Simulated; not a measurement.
```xyz
48
Lattice="3.8481 0.0000 0.0000 -1.9241 3.3326 0.0000 0.0000 0.0000 75.4873" Properties=species:S:1:pos:R:3 pbc="T T T"
Zn     0.0000     0.0000     0.0015
S      0.0000     0.0000     2.3626
Zn     0.0000     4.4434     3.1493
S      0.0000     4.4434     5.5059
Zn     0.0000     2.2217     6.2919
S      0.0000     2.2217     8.6491
Zn     0.0000     0.0000     9.4353
S      0.0000     0.0000    11.7925
Zn     0.0000     4.4434    12.5784
S      0.0000     4.4434    14.9354
Zn     0.0000     2.2217    15.7261
S      0.0000     2.2217    18.0872
Zn     0.0000     4.4434    18.8738
S      0.0000     4.4434    21.2304
Zn     0.0000     0.0000    22.0162
S      0.0000     0.0000    24.3733
Zn     0.0000     2.2217    25.1640
S      0.0000     2.2217    27.5250
Zn     0.0000     0.0000    28.3117
S      0.0000     0.0000    30.6683
Zn     0.0000     4.4434    31.4543
S      0.0000     4.4434    33.8116
Zn     0.0000     2.2217    34.5977
S      0.0000     2.2217    36.9549
Zn     0.0000     0.0000    37.7408
S      0.0000     0.0000    40.0979
Zn     0.0000     4.4434    40.8886
S      0.0000     4.4434    43.2496
Zn     0.0000     0.0000    44.0363
S      0.0000     0.0000    46.3929
Zn     0.0000     2.2217    47.1787
S      0.0000     2.2217    49.5357
Zn     0.0000     4.4434    50.3264
S      0.0000     4.4434    52.6875
Zn     0.0000     2.2217    53.4741
S      0.0000     2.2217    55.8307
Zn     0.0000     0.0000    56.6168
S      0.0000     0.0000    58.9740
Zn     0.0000     4.4434    59.7601
S      0.0000     4.4434    62.1174
Zn     0.0000     2.2217    62.9033
S      0.0000     2.2217    65.2603
Zn     0.0000     0.0000    66.0510
S      0.0000     0.0000    68.4121
Zn     0.0000     2.2217    69.1987
S      0.0000     2.2217    71.5553
Zn     0.0000     4.4434    72.3411
S      0.0000     4.4434    74.6981
```

These are PBE (plane waves to 420 eV, PAW) values and carry that method's errors. No spin–orbit coupling; PBE gaps are too small against experiment. Its k-point mesh 9×9×1, Fermi–Dirac width 0.01 eV.

### Question
Which polytype is this, and how does it compare with the cubic form?

### Answer
ZnS 24R (hcccchcc), stacking ACBACBCABACBACABCBACBABC, hexagonality 25 %, space group R3m (a stacking that need not occur in nature); +0.7 meV/atom against 3C, layer spacing over a = 0.8174 (ideal 0.8165).
